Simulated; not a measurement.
Cell and atoms of amorphous Si39N52 on silicon (111): The frame is taken from a snapshot of dynamics held at 1300 K (mean kinetic temperature of the stretch 1401 K), run with the CHGNet potential and a short-range wall. N atoms were pushed apart under 1.9 Å during the dynamics, to hinder bonds among them. The film was packed at a set density and make-up, and crystal atoms are held in the hot stages. The stretch lasted under a few ps.

```yaml
crystal:
  lattice:
    - [7.73575, 0.00000, 0.00000]
    - [0.00000, 13.39871, 0.00000]
    - [0.00000, 0.00000, 22.82519]
  atoms:
    - { symbol: Si, position: [0.15682, 0.08926, 0.02267] }
    - { symbol: Si, position: [0.00845, 0.32993, 0.99107] }
    - { symbol: Si, position: [0.22829, 0.58537, 0.01563] }
    - { symbol: Si, position: [0.95842, 0.80247, 0.01817] }
    - { symbol: Si, position: [0.66452, 0.11515, 0.00913] }
    - { symbol: Si, position: [0.43459, 0.35534, 0.00028] }
    - { symbol: Si, position: [0.70057, 0.57846, 0.00562] }
    - { symbol: Si, position: [0.45110, 0.85024, 0.00263] }
    - { symbol: Si, position: [0.91235, 0.98162, 0.05247] }
    - { symbol: Si, position: [0.24982, 0.24930, 0.05000] }
    - { symbol: Si, position: [0.98012, 0.50587, 0.03593] }
    - { symbol: Si, position: [0.22874, 0.75005, 0.05472] }
    - { symbol: Si, position: [0.46555, 0.02668, 0.05421] }
    - { symbol: Si, position: [0.70621, 0.29887, 0.01987] }
    - { symbol: Si, position: [0.44259, 0.49709, 0.05487] }
    - { symbol: Si, position: [0.67148, 0.73014, 0.05915] }
    - { symbol: Si, position: [0.00000, 0.00000, 0.15150] }
    - { symbol: Si, position: [0.25000, 0.25000, 0.15150] }
    - { symbol: Si, position: [0.00000, 0.50000, 0.15150] }
    - { symbol: Si, position: [0.25000, 0.75000, 0.15150] }
    - { symbol: Si, position: [0.50000, 0.00000, 0.15150] }
    - { symbol: Si, position: [0.75000, 0.25000, 0.15150] }
    - { symbol: Si, position: [0.50000, 0.50000, 0.15150] }
    - { symbol: Si, position: [0.75000, 0.75000, 0.15150] }
    - { symbol: Si, position: [0.00000, 0.16666, 0.18609] }
    - { symbol: Si, position: [0.25000, 0.41667, 0.18609] }
    - { symbol: Si, position: [0.00000, 0.66667, 0.18609] }
    - { symbol: Si, position: [0.25000, 0.91666, 0.18609] }
    - { symbol: Si, position: [0.50000, 0.16666, 0.18609] }
    - { symbol: Si, position: [0.75000, 0.41667, 0.18609] }
    - { symbol: Si, position: [0.50000, 0.66667, 0.18609] }
    - { symbol: Si, position: [0.75000, 0.91666, 0.18609] }
    - { symbol: Si, position: [0.00000, 0.16666, 0.28986] }
    - { symbol: Si, position: [0.25000, 0.41667, 0.28986] }
    - { symbol: Si, position: [0.00000, 0.66667, 0.28986] }
    - { symbol: Si, position: [0.25000, 0.91666, 0.28986] }
    - { symbol: Si, position: [0.50000, 0.16666, 0.28986] }
    - { symbol: Si, position: [0.75000, 0.41667, 0.28986] }
    - { symbol: Si, position: [0.50000, 0.66667, 0.28986] }
    - { symbol: Si, position: [0.75000, 0.91666, 0.28986] }
    - { symbol: Si, position: [0.25000, 0.08334, 0.32445] }
    - { symbol: Si, position: [0.00000, 0.33333, 0.32445] }
    - { symbol: Si, position: [0.25000, 0.58333, 0.32445] }
    - { symbol: Si, position: [0.00000, 0.83333, 0.32445] }
    - { symbol: Si, position: [0.75000, 0.08334, 0.32445] }
    - { symbol: Si, position: [0.50000, 0.33333, 0.32445] }
    - { symbol: Si, position: [0.75000, 0.58333, 0.32445] }
    - { symbol: Si, position: [0.50000, 0.83333, 0.32445] }
    - { symbol: Si, position: [0.14446, 0.06747, 0.43038] }
    - { symbol: Si, position: [0.16199, 0.41557, 0.40213] }
    - { symbol: Si, position: [0.24530, 0.65301, 0.42595] }
    - { symbol: Si, position: [0.09288, 0.88559, 0.43000] }
    - { symbol: Si, position: [0.60972, 0.12501, 0.41569] }
    - { symbol: Si, position: [0.56381, 0.36832, 0.43588] }
    - { symbol: Si, position: [0.85516, 0.65802, 0.44310] }
    - { symbol: Si, position: [0.53035, 0.84359, 0.41912] }
    - { symbol: Si, position: [0.92554, 0.17633, 0.48813] }
    - { symbol: Si, position: [0.17283, 0.27262, 0.47710] }
    - { symbol: Si, position: [0.92354, 0.51299, 0.50624] }
    - { symbol: Si, position: [0.32095, 0.85779, 0.50378] }
    - { symbol: Si, position: [0.46279, 0.00302, 0.45970] }
    - { symbol: Si, position: [0.87458, 0.31649, 0.41413] }
    - { symbol: Si, position: [0.58041, 0.54675, 0.45422] }
    - { symbol: Si, position: [0.80987, 0.81529, 0.45931] }
    - { symbol: Si, position: [0.91461, 0.92915, 0.58477] }
    - { symbol: Si, position: [0.16800, 0.44360, 0.80053] }
    - { symbol: Si, position: [0.56138, 0.58364, 0.58889] }
    - { symbol: Si, position: [0.05786, 0.19985, 0.90632] }
    - { symbol: Si, position: [0.66218, 0.12942, 0.61531] }
    - { symbol: Si, position: [0.32024, 0.69073, 0.53405] }
    - { symbol: Si, position: [0.86956, 0.60534, 0.79349] }
    - { symbol: Si, position: [0.54429, 0.81625, 0.90463] }
    - { symbol: Si, position: [0.65449, 0.93086, 0.80235] }
    - { symbol: Si, position: [0.64906, 0.61584, 0.90028] }
    - { symbol: Si, position: [0.25262, 0.63345, 0.90526] }
    - { symbol: Si, position: [0.16976, 0.08724, 0.76746] }
    - { symbol: Si, position: [0.66339, 0.84821, 0.65120] }
    - { symbol: Si, position: [0.41479, 0.44720, 0.69586] }
    - { symbol: Si, position: [0.36250, 0.24841, 0.81559] }
    - { symbol: Si, position: [0.24522, 0.40344, 0.92332] }
    - { symbol: Si, position: [0.92788, 0.66646, 0.66274] }
    - { symbol: Si, position: [0.83419, 0.43117, 0.88932] }
    - { symbol: Si, position: [0.95381, 0.04692, 0.84228] }
    - { symbol: Si, position: [0.90525, 0.27161, 0.55932] }
    - { symbol: Si, position: [0.75429, 0.91054, 0.93518] }
    - { symbol: Si, position: [0.09113, 0.53810, 0.58899] }
    - { symbol: Si, position: [0.81802, 0.03893, 0.70401] }
    - { symbol: Si, position: [0.49060, 0.52133, 0.81461] }
    - { symbol: Si, position: [0.67167, 0.32643, 0.77080] }
    - { symbol: Si, position: [0.56421, 0.65551, 0.70864] }
    - { symbol: Si, position: [0.01002, 0.72920, 0.88565] }
    - { symbol: Si, position: [0.26118, 0.89415, 0.81317] }
    - { symbol: Si, position: [0.52492, 0.25617, 0.51052] }
    - { symbol: Si, position: [0.28915, 0.07557, 0.88035] }
    - { symbol: Si, position: [0.20992, 0.68133, 0.76118] }
    - { symbol: Si, position: [0.97554, 0.23503, 0.68675] }
    - { symbol: Si, position: [0.35438, 0.68012, 0.64227] }
    - { symbol: Si, position: [0.59304, 0.94862, 0.55406] }
    - { symbol: Si, position: [0.37338, 0.23465, 0.68651] }
    - { symbol: Si, position: [0.68038, 0.23164, 0.89426] }
    - { symbol: Si, position: [0.25479, 0.36509, 0.59561] }
    - { symbol: Si, position: [0.43576, 0.00918, 0.69708] }
    - { symbol: Si, position: [0.98550, 0.42129, 0.68821] }
    - { symbol: N, position: [0.83394, 0.32389, 0.72007] }
    - { symbol: N, position: [0.38965, 0.33381, 0.64763] }
    - { symbol: N, position: [0.12219, 0.76530, 0.81686] }
    - { symbol: N, position: [0.49562, 0.54911, 0.65978] }
    - { symbol: N, position: [0.48984, 0.87114, 0.83867] }
    - { symbol: N, position: [0.74107, 0.59723, 0.50684] }
    - { symbol: N, position: [0.76211, 0.04008, 0.57210] }
    - { symbol: N, position: [0.15543, 0.98097, 0.85549] }
    - { symbol: N, position: [0.18970, 0.44737, 0.72515] }
    - { symbol: N, position: [0.70863, 0.72113, 0.67271] }
    - { symbol: N, position: [0.94647, 0.05949, 0.77170] }
    - { symbol: N, position: [0.06152, 0.33110, 0.90409] }
    - { symbol: N, position: [0.89132, 0.15816, 0.87202] }
    - { symbol: N, position: [0.37522, 0.73743, 0.71124] }
    - { symbol: N, position: [0.49391, 0.23829, 0.75401] }
    - { symbol: N, position: [0.50694, 0.93247, 0.63044] }
    - { symbol: N, position: [0.93110, 0.82224, 0.94244] }
    - { symbol: N, position: [0.86205, 0.93636, 0.65972] }
    - { symbol: N, position: [0.17242, 0.65889, 0.58538] }
    - { symbol: N, position: [0.05123, 0.62409, 0.46329] }
    - { symbol: N, position: [0.63958, 0.22237, 0.96907] }
    - { symbol: N, position: [0.70865, 0.59665, 0.39598] }
    - { symbol: N, position: [0.22159, 0.52414, 0.93075] }
    - { symbol: N, position: [0.79864, 0.14566, 0.66982] }
    - { symbol: N, position: [0.26319, 0.97618, 0.74331] }
    - { symbol: N, position: [0.63956, 0.00456, 0.73862] }
    - { symbol: N, position: [0.48787, 0.70102, 0.90934] }
    - { symbol: N, position: [0.28223, 0.56536, 0.81419] }
    - { symbol: N, position: [0.73154, 0.33375, 0.84244] }
    - { symbol: N, position: [0.52884, 0.42951, 0.76261] }
    - { symbol: N, position: [0.37498, 0.59098, 0.47300] }
    - { symbol: N, position: [0.19984, 0.12929, 0.94462] }
    - { symbol: N, position: [0.17040, 0.19858, 0.71933] }
    - { symbol: N, position: [0.69022, 0.24623, 0.57211] }
    - { symbol: N, position: [0.31726, 0.29329, 0.53639] }
    - { symbol: N, position: [0.80884, 0.01773, 0.98567] }
    - { symbol: N, position: [0.81527, 0.67498, 0.85798] }
    - { symbol: N, position: [0.91823, 0.49002, 0.82286] }
    - { symbol: N, position: [0.48424, 0.17624, 0.87695] }
    - { symbol: N, position: [0.59089, 0.49884, 0.87774] }
    - { symbol: N, position: [0.44488, 0.12064, 0.65062] }
    - { symbol: N, position: [0.74878, 0.86228, 0.52779] }
    - { symbol: N, position: [0.05382, 0.30843, 0.62727] }
    - { symbol: N, position: [0.71086, 0.21706, 0.07067] }
    - { symbol: N, position: [0.67227, 0.59382, 0.77230] }
    - { symbol: N, position: [0.00636, 0.64328, 0.72937] }
    - { symbol: N, position: [0.29660, 0.37240, 0.83969] }
    - { symbol: N, position: [0.49931, 0.70462, 0.57880] }
    - { symbol: N, position: [0.93470, 0.50743, 0.63722] }
    - { symbol: N, position: [0.20751, 0.16461, 0.83337] }
    - { symbol: N, position: [0.79279, 0.96765, 0.86225] }
    - { symbol: N, position: [0.35446, 0.20301, 0.34281] }
```

These are PBE, scalar-relativistic without spin-orbit coupling (plane waves to 420 eV, PAW) values and carry that method's errors. Sampling: a 2×1×1 Γ-centred mesh; Fermi-Dirac width 0.1 eV; no spin polarisation.

What static pressure (without the ions' kinetic part) does the frame have on this sampling and cutoff?

0.96 GPa

Give the forces on the atoms.


```tsv
atom	Fx	Fy	Fz
Si1	1.65	0.03	-0.61
Si2	-1.01	1.14	1.43
Si3	-0.46	0.61	-0.43
Si4	-0.90	0.88	1.21
Si5	1.03	0.11	1.28
Si6	-0.75	0.26	0.29
Si7	0.24	-0.21	0.22
Si8	-0.36	0.52	2.03
Si9	2.27	-1.13	-1.03
Si10	-1.07	-0.15	-0.27
Si11	-1.45	-0.88	0.98
Si12	0.01	0.62	-2.64
Si13	-2.67	-2.00	-1.23
Si14	2.50	5.26	-0.83
Si15	1.45	0.46	-1.13
Si16	0.68	0.89	-2.92
Si17	-0.84	0.21	0.37
Si18	-0.11	0.35	0.28
Si19	-0.10	-0.06	-1.19
Si20	0.08	-0.11	1.54
Si21	-0.04	0.08	0.77
Si22	-0.41	-1.41	-1.52
Si23	-0.08	0.10	1.10
Si24	-0.08	0.13	1.49
Si25	-0.10	0.10	-0.12
Si26	-0.06	-0.18	-0.04
Si27	-0.06	-0.17	-0.10
Si28	0.21	0.06	-0.29
Si29	-0.34	0.04	0.41
Si30	0.11	0.11	-0.45
Si31	0.04	0.09	0.32
Si32	0.16	0.07	0.18
Si33	0.02	-0.45	-0.30
Si34	0.51	0.47	-0.31
Si35	0.16	0.15	0.24
Si36	0.07	-0.21	-0.23
Si37	2.68	0.08	-1.77
Si38	0.13	0.25	0.00
Si39	0.00	-0.19	-0.67
Si40	-0.11	-0.20	0.19
Si41	-1.87	1.17	1.73
Si42	-0.23	-0.55	-1.14
Si43	-0.12	0.37	0.34
Si44	0.51	0.25	0.71
Si45	-0.24	0.30	-0.13
Si46	-0.38	-0.25	1.34
Si47	-0.39	0.07	-2.15
Si48	-0.21	-0.09	-1.90
Si49	0.84	-0.71	-0.26
Si50	-0.08	-0.43	1.46
Si51	-1.62	-0.13	-1.15
Si52	-1.19	-0.26	0.02
Si53	0.51	1.38	0.21
Si54	1.12	0.81	-1.66
Si55	-2.13	-0.12	0.27
Si56	-0.10	0.13	2.41
Si57	0.36	-3.07	-3.69
Si58	0.61	0.84	-1.43
Si59	1.21	-0.25	-0.23
Si60	-1.07	-1.07	-1.15
Si61	-0.98	0.32	0.04
Si62	-0.91	0.35	1.93
Si63	0.42	-0.48	0.45
Si64	-0.14	2.75	-0.02
Si65	0.54	1.44	-1.81
Si66	-2.93	3.70	-0.11
Si67	3.04	-3.47	-3.89
Si68	1.80	2.56	0.32
Si69	-1.21	1.58	-2.99
Si70	0.59	0.09	-4.28
Si71	1.45	-0.02	0.84
Si72	-1.83	2.52	1.06
Si73	1.76	0.56	0.78
Si74	1.66	-0.78	2.14
Si75	1.92	2.79	-1.38
Si76	-2.45	2.37	-1.32
Si77	2.75	0.37	1.32
Si78	-1.15	-2.93	2.23
Si79	3.07	0.53	3.02
Si80	1.62	-2.78	-2.02
Si81	-0.70	0.85	-1.89
Si82	-1.76	-0.14	-1.96
Si83	-2.88	-1.50	2.16
Si84	0.11	4.01	2.00
Si85	3.70	1.68	-1.07
Si86	0.48	-2.06	-1.69
Si87	2.97	-2.35	2.62
Si88	3.70	-1.04	-1.93
Si89	-1.83	0.96	0.26
Si90	3.18	-2.74	6.07
Si91	-1.66	1.93	0.28
Si92	-0.23	-1.85	-0.20
Si93	1.15	-0.26	0.59
Si94	4.16	2.16	3.34
Si95	-2.28	-0.50	1.81
Si96	-1.72	-1.06	-0.11
Si97	-3.88	0.69	-3.50
Si98	0.41	1.33	-1.15
Si99	0.75	-5.17	3.00
Si100	-0.23	-2.00	-2.84
Si101	-2.54	0.67	-2.39
Si102	2.50	-0.10	-2.70
Si103	-0.01	-0.70	-0.22
N104	3.33	1.56	-1.63
N105	2.92	4.38	1.95
N106	2.84	2.64	-0.95
N107	-1.49	3.25	2.29
N108	-3.29	1.23	-2.17
N109	0.07	-1.21	-1.17
N110	-2.02	-0.97	-0.87
N111	-0.04	-0.27	0.12
N112	-0.97	-1.03	-1.16
N113	0.61	1.87	-0.99
N114	1.11	0.28	-4.92
N115	-0.27	-0.47	2.99
N116	-3.07	0.27	1.17
N117	-0.80	-2.15	0.50
N118	-0.10	0.41	-0.09
N119	-0.70	-1.35	1.05
N120	1.09	-0.95	-1.08
N121	-1.15	-2.81	0.87
N122	1.53	-0.78	2.88
N123	0.61	-1.34	-0.46
N124	0.65	-2.56	-4.08
N125	0.28	0.21	1.98
N126	-0.41	-0.24	1.85
N127	4.13	2.60	1.73
N128	1.82	0.00	0.36
N129	-4.65	-1.14	2.16
N130	-3.43	-4.32	-0.92
N131	-0.78	2.96	-0.97
N132	-0.48	-2.69	2.97
N133	-0.43	-0.41	-3.20
N134	1.75	0.77	1.82
N135	-0.56	-1.57	0.83
N136	-0.08	-1.36	-0.52
N137	-2.79	-0.87	0.52
N138	-0.08	-0.14	-0.01
N139	-1.38	-0.37	-0.96
N140	2.29	0.92	1.03
N141	4.67	-1.39	-0.92
N142	-0.43	0.62	-2.76
N143	0.35	1.30	0.95
N144	0.42	0.34	0.72
N145	0.09	0.69	3.03
N146	-1.88	-0.28	0.23
N147	0.71	-2.78	4.32
N148	-6.88	2.23	-4.06
N149	1.43	-0.12	4.89
N150	1.02	-1.60	1.10
N151	-0.85	0.51	3.10
N152	-1.48	1.49	1.93
N153	-2.30	-1.48	-2.71
N154	-1.88	-1.63	-0.47
N155	0.00	-0.65	1.08
```
(forces in eV/Å)
